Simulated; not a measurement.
**Evanescent states of AgI (P6_3mc, wurtzite, 4 atoms a cell, 35.5 Å³ an atom) along the normal of (100)**

Computed with r2SCAN (plane waves, PAW).

The gap is the functional's own, uncorrected, and κ follows it; spin-orbit coupling is left out. Mid-gap values are interpolated between the computed energies.

Energies count from the valence-band top; κ is the least over a 8×4 mesh across the current.

```
E (eV)  κ (1/Å)  where
------  -------  -----
0.05      0.054      Γ
0.15      0.090      Γ
0.25      0.112      Γ
0.35      0.128      Γ
0.45      0.139      Γ
0.55      0.148      Γ
0.65      0.154      Γ
0.75      0.158      Γ
0.85      0.160      Γ
0.95      0.160      Γ
1.05      0.158      Γ
1.15      0.155      Γ
1.25      0.150      Γ
1.35      0.142      Γ
1.45      0.132      Γ
1.55      0.119      Γ
1.65      0.101      Γ
1.75      0.076      Γ
1.85      0.029      Γ
```

Q: How thick must the barrier be to attenuate the transmission by 10^6 when the electrodes' Fermi level lies at 1.15 eV, and what attenuation does that film give at 1.25 eV?

A: d = 6 ln 10 / (2 × 0.155) = 44.6 Å. At 1.25 eV it gives 6 × 0.150/0.155 = 5.8 decades.
